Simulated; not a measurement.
Surface energy of the (20-23) surface of hcp Be in its 1x1 cell, outermost plane spacing 0.13 Å in the ideal cut, worked from total energies, which count from the potentials' own zero.

These are PBE (plane waves to 420 eV, PAW) values and carry that method's errors.

Slab: 28 atoms, 10.0 Å thick at the start (thin: gaps and levels are the slab's own); k 17x4x1, smearing 0.1 eV, dipole-corrected; all atoms relaxed; held to the part of the start's symmetry that mesh and held atoms allow; no spin, no spin-orbit, no U.

```
quantity                                             value
-------------------------------------------  -------------
slab, Be28                                   -2591.6649 eV
bulk cell, Be2, on the slab's in-plane mesh   -185.5250 eV
area of one face                                 20.910 Å²
```

Q: What surface energy follows, as the mean over the slab's two faces?

A: the slab holds N = 14 bulk cells, so E(slab) − N·E(bulk) = 5.685 eV. Divided by 2A = 41.82 Å² this is 135.9 meV/Å², and with 1 eV/Å² = 16.02 J/m², γ = 2.18 J/m².
